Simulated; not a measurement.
A structure of C 3C slid on a shuffle plane off equilibrium:

```yaml
crystal:
  lattice:
    - [2.52547, 0.00000, 0.00000]
    - [-1.26273, 2.18712, 0.00000]
    - [0.25255, 0.00000, 12.37221]
  atoms:
    - { symbol: C, position: [0.00000, 0.00000, 0.00000] }
    - { symbol: C, position: [0.98750, 0.00000, 0.12500] }
    - { symbol: C, position: [0.31667, 0.66667, 0.16667] }
    - { symbol: C, position: [0.30417, 0.66667, 0.29167] }
    - { symbol: C, position: [0.63333, 0.33333, 0.33333] }
    - { symbol: C, position: [0.62083, 0.33333, 0.45833] }
    - { symbol: C, position: [0.95000, 0.00000, 0.50000] }
    - { symbol: C, position: [0.93750, 0.00000, 0.62500] }
    - { symbol: C, position: [0.26667, 0.66667, 0.66667] }
    - { symbol: C, position: [0.25417, 0.66667, 0.79167] }
    - { symbol: C, position: [0.58333, 0.33333, 0.83333] }
    - { symbol: C, position: [0.67084, 0.33333, 0.95833] }
```

Level of theory: PBE (plane waves to 420 eV, PAW). Scalar-relativistic, without spin–orbit coupling. Its k-point mesh 9×9×2, Fermi–Dirac width 0.01 eV.

Q: What forces act on the atoms (eV/Å, in the order given)?

A: 
```json
[
 {"atom": "C1", "Fx": "0.020", "Fy": "-0.063", "Fz": "0.053"},
 {"atom": "C2", "Fx": "-0.204", "Fy": "-0.010", "Fz": "0.026"},
 {"atom": "C3", "Fx": "0.006", "Fy": "-0.001", "Fz": "-0.001"},
 {"atom": "C4", "Fx": "-0.020", "Fy": "-0.001", "Fz": "0.002"},
 {"atom": "C5", "Fx": "0.003", "Fy": "0.000", "Fz": "-0.001"},
 {"atom": "C6", "Fx": "-0.003", "Fy": "0.000", "Fz": "0.001"},
 {"atom": "C7", "Fx": "0.020", "Fy": "0.001", "Fz": "-0.002"},
 {"atom": "C8", "Fx": "-0.006", "Fy": "0.001", "Fz": "0.001"},
 {"atom": "C9", "Fx": "0.204", "Fy": "0.010", "Fz": "-0.026"},
 {"atom": "C10", "Fx": "-0.020", "Fy": "0.063", "Fz": "-0.053"},
 {"atom": "C11", "Fx": "1.854", "Fy": "-0.010", "Fz": "-0.007"},
 {"atom": "C12", "Fx": "-1.854", "Fy": "0.010", "Fz": "0.007"}
]
```
